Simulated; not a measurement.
A computed series for TiB2: point defects

Base system: a 9-atom supercell of TiB2 (space group P6/mmm, No. 191; a = 3.0173 Å, c = 3.1849 Å) at its relaxed geometry.

One neutral defect a cell, atoms relaxed at fixed cell.

Method: plane-wave PAW DFT at the PBEsol level (unnamed code 420 eV), spin-orbit coupling left out, earlier PAW set.

Candidates:
(a) B vacancy
(b) Ti interstitial (started 1.59 Å from the nearest host atom)
(c) H interstitial (started 1.59 Å from the nearest host atom)

Base values:

```
Quantity   Result
--------  -------
Pressure  0.0 GPa
```

Q: Order them by pressure, lowest first.

A: (a) B vacancy (-0.7 GPa), (c) H interstitial (started 1.59 Å from the nearest host atom) (7.3 GPa), (b) Ti interstitial (started 1.59 Å from the nearest host atom) (75.4 GPa)

In so small a cell the defect repeats every few ångströms: this is an ordered compound, not a dilute defect. The mesh was chosen for an insulator and is coarse for the gapless case. All final runs are without spin polarisation.
